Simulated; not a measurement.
System: Pd vacancy in SnPd3 (Pm-3m) (neutral cell). The step: one Pd atom jumps into the vacancy from a nearby Pd site; the atom moves 2.77 Å along (0.49, -0.49, 0.00) of the unit cell; the moving atom starts with neighbours 3 Pd at 2.84, 3 Pd at 2.87, Pd at 2.90; 2 Sn at 2.81, 2 Sn at 2.88 Å and ends with 3 Pd at 2.84, 3 Pd at 2.87, Pd at 2.90; 2 Sn at 2.81, 2 Sn at 2.88 Å. DFT values are from the program (plane-wave PAW, 420 eV unless said) in a cell of 32 host sites, spin-restricted, static, with no finite-size correction. Forms of the defect that were not tried may lie lower. For the PBE band: the program found a first-order saddle point.

```
Level                                                                           Forward barrier (eV)  Cost of the band or of the saddle's single point
------------------------------------------------------------------------------  --------------------  ------------------------------------------------
CHGNet universal potential (has no charge state), its own band                                  0.47                                                 -
PBE, a 2×2×2 k-point mesh shifted by half a step, band relaxed                                  0.81                      very roughly 50 core-minutes
PBE, a 4×4×4 k-point mesh shifted by half a step, same geometries                               0.91                      very roughly 11 core-minutes
r2SCAN at 500 eV, a 2×2×2 k-point mesh shifted by half a step, same geometries                     …                          roughly 3.0 core-minutes
```

Problem. Complete the blanks.

Solution. 
- r2SCAN at 500 eV, a 2×2×2 k-point mesh shifted by half a step, same geometries, Forward barrier (eV): 0.72

The program is a code for electronic structure.
